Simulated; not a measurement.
The reference is CaO in the rock salt structure (space group Fm-3m, No. 225; a = 4.7670 Å).

It is then changed as follows: the cell is scaled by 0.9984 in all directions, atoms relaxed at fixed cell.

Levels (PAW): PBEsol (420 eV, no spin-orbit coupling); r2SCAN (500 eV, without spin-orbit coupling).

The geometry is relaxed with PBEsol.

| Property | Value |
|---|---|
| PBEsol electron mass | 1.4 mₑ along k, 0.42 mₑ across (at X) |
| PBEsol pressure | 0.57 GPa |
| PBEsol smallest direct gap | 3.91 eV |
| PBEsol band gap | 3.54 eV |

### Question
What does r2SCAN give at this geometry for the electron mass, pressure, smallest direct gap and band gap?

### Answer
The electron mass goes from 1.4 mₑ along k, 0.42 mₑ across (at X) to 1.4 mₑ along k, 0.43 mₑ across (at X); the pressure grows by 2.17 GPa, from 0.57 GPa to 2.74 GPa; the smallest direct gap increases by 0.65 eV, from 3.91 eV to 4.56 eV; the band gap goes up by 0.65 eV to 4.19 eV.

Single points use the geometry relaxed with PBEsol. Their cutoffs differ, which shifts pressures a little. The cells carry an imposed strain or load. Effective masses come from finite differences of ±0.01 Å⁻¹. Along k means along the line from Γ to the band edge. Whether these cells are dynamically stable was not tested. The base started in Cmce and relaxed to Fm-3m at this level.
